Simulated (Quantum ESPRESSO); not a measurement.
Input and output of a self-consistent single point for Zn2Te3O8 (C2/c, 26 atoms in the cell) (Quantum ESPRESSO).

Level of theory: LDA (PZ), GBRV 1.5 ultrasoft (LDA) pseudopotentials (plane waves; Quantum ESPRESSO 7.5).

The change in words: lattice scaled by 1.03; ecutwfc: 50 Ry → 30 Ry; ecutrho: 250 Ry → 150 Ry. Reference geometry:
```
Zn2Te3O8
1.0
    6.31757    -2.59591     0.00000
    6.31757     2.59591     0.00000
   -1.96637     0.00000    11.63232
Zn Te O
4 6 16
Direct
  0.55220   0.99184   0.15738
  0.44780   0.00816   0.84262
  0.00816   0.44780   0.34262
  0.99184   0.55220   0.65738
  0.86269   0.13731   0.75000
  0.13731   0.86269   0.25000
  0.66011   0.06799   0.44739
  0.33989   0.93201   0.55261
  0.93201   0.33989   0.05261
  0.06799   0.66011   0.94739
  0.75463   0.71547   0.96232
  0.24537   0.28453   0.03768
  0.28453   0.24537   0.53768
  0.71547   0.75463   0.46232
  0.19173   0.41661   0.81401
  0.80827   0.58339   0.18599
  0.58339   0.80827   0.68599
  0.41661   0.19173   0.31401
  0.78250   0.99100   0.85933
  0.21750   0.00900   0.14067
  0.00900   0.21750   0.64067
  0.99100   0.78250   0.35933
  0.83112   0.00550   0.14516
  0.16888   0.99450   0.85484
  0.99450   0.16888   0.35484
  0.00550   0.83112   0.64516
```

Reference input (self-consistent single point, DFT, LDA (PZ), plane waves, GBRV 1.5 ultrasoft (LDA) pseudopotentials): ecutwfc = 50 Ry; ecutrho = 250 Ry; occupations = smearing; smearing = gaussian; degauss = 0.000734986 Ry; potentials = {Zn: zn_lda_v1.uspp.F.UPF, Te: te_lda_v1.uspp.F.UPF, O: o_lda_v1.2.uspp.F.UPF}; K_POINTS = automatic 3 3 2 1 1 1; conv_thr = 1e-11 Ry; mixing_beta = 0.4. This run's input differs from it in these lines:

```diff
@@ -13,4 +13,4 @@
    ntyp = 3
-   ecutwfc = 50
-   ecutrho = 250
+   ecutwfc = 30
+   ecutrho = 150
    occupations = 'smearing'
@@ -28,5 +28,5 @@
 CELL_PARAMETERS {angstrom}
-   6.317565000    -2.595905000     0.000000000
-   6.317565000     2.595905000     0.000000000
-  -1.966374000     0.000000000    11.632319000
+   6.507092000    -2.673782000     0.000000000
+   6.507092000     2.673782000     0.000000000
+  -2.025365000     0.000000000    11.981289000
 ATOMIC_POSITIONS {crystal}
```

Output, abridged:

```
     Self-consistent Calculation

     iteration #  1     ecut=    30.00 Ry     beta= 0.40

---- Real-time Memory Report at c_bands before calling an iterative solver
           328 MiB given to the printing process from OS
           227 MiB allocation reported by mallinfo(arena+hblkhd)
------------------

     total energy              =   -2517.51791965 Ry
     estimated scf accuracy    <       8.23593917 Ry

     iteration #  2     ecut=    30.00 Ry     beta= 0.40

---- Real-time Memory Report at c_bands before calling an iterative solver
           503 MiB given to the printing process from OS
   [... lines left out ...]

---- Real-time Memory Report at c_bands before calling an iterative solver
           532 MiB given to the printing process from OS
           275 MiB allocation reported by mallinfo(arena+hblkhd)
------------------

     total energy              =   -2519.97278196 Ry
     estimated scf accuracy    <          4.6E-11 Ry

     iteration # 15     ecut=    30.00 Ry     beta= 0.40

---- Real-time Memory Report at c_bands before calling an iterative solver
           532 MiB given to the printing process from OS
           275 MiB allocation reported by mallinfo(arena+hblkhd)
------------------
     End of self-consistent calculation

     the Fermi energy is     5.7144 ev

!    total energy              =   -2519.97278196 Ry
     estimated scf accuracy    <          3.1E-12 Ry
     smearing contrib. (-TS)   =      -0.00000000 Ry
     internal energy E=F+TS    =   -2519.97278196 Ry

     convergence has been achieved in  15 iterations

     Forces acting on atoms (cartesian axes, Ry/au):

     atom    1 type  1   force =    -0.00045874   -0.00252737    0.00593187
     atom    2 type  1   force =     0.00045874    0.00252737   -0.00593187
     atom    3 type  1   force =     0.00045874   -0.00252737   -0.00593187
     atom    4 type  1   force =    -0.00045874    0.00252737    0.00593187
     atom    5 type  2   force =     0.00000000   -0.02418160    0.00000000
   [... 17 lines left out ...]
   [... lines left out ...]

     Total force =     0.100256     Total SCF correction =     0.000007

          total   stress  (Ry/bohr**3)                   (kbar)     P=     -233.01
  -0.00164397   0.00000000   0.00007397         -241.84        0.00       10.88
  -0.00000000  -0.00155268   0.00000000           -0.00     -228.41        0.00
   0.00007397   0.00000000  -0.00155520           10.88        0.00     -228.78

   JOB DONE.
```

The run converged in 15 iterations. Against the reference run the free energy goes up by 209 meV/atom, the pressure goes from 4.06 to -23.30 GPa, the largest force goes from 2.336 to 0.680 eV/Å and the gap on the mesh goes from 3.286 to 2.970 eV. Two changes act at once here: 30 Ry is too low a cutoff for these potentials, so the rise in energy and the strongly negative pressure hold a large basis-set error (Pulay stress in the pressure) and are not the effect of the stretched lattice alone.

The starting cell comes from a database of computed structures (which also holds hypothetical and non-ambient phases and stackings), without a prior relaxation at this level. For this run, on top of that: lattice scaled by 1.03. Spin-orbit coupling is off. The shifted mesh does not hold Γ, so a gap read on it misses any band edge there.

Cost on one core of a shared machine: roughly 4 min.
